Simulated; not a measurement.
A stack in vacuum: Y-slab (√3×√3) on GaN-ML (2×2), twisted by 150.0° (the planes next to the gap being Ga below and Y above; GaN-ML a predicted or substrate-bound sheet, here free; layers strained to one cell); the local minimum reached from a spacing of 2.1 Å, and another start can end elsewhere.

Method: PBE+D3(BJ) (plane waves to 420 eV, PAW). No spin–orbit coupling. Its k-point mesh 6×6×1, Fermi–Dirac width 0.05 eV. A dipole correction is on.

Question: Predict its spacing, binding and band alignment.

Answer: 
```
Item                                                                                                                                                                      Result
----------------------------------------------------------------------------------  --------------------------------------------------------------------------------------------
gap between facing atomic planes                                                                                                                                          2.09 Å
step of the vacuum level across the stack (top less bottom)                                                                                                             +0.19 eV
in-plane strain of Y-slab against the same thin slab relaxed alone                                                                                                        +4.5 %
interaction energy of the frozen layers                                                                                                                            -110.4 meV/Å²
interaction energy without the D3 term at this geometry                                                                                                             -83.9 meV/Å²
work functions of the lower and upper faces                                                                                                                     3.03 and 3.22 eV
estimate of the barrier from a rigid shift of the sheet's edges                     withheld, since binding this strong or this close can mix the sheet's bands with the metal's
work function of the free Y-slab face                                                                                                                                    3.23 eV
electron barrier by the Schottky–Mott rule, from the layers frozen as in the stack                                                                                      -0.78 eV
```
The GaN sheet doesn't stay flat in the stack: one Ga in four stands closer to the Y than the other three, and the gap is measured from it. The frozen layers keep this buckling, so the interaction energy leaves out what it costs to distort them.
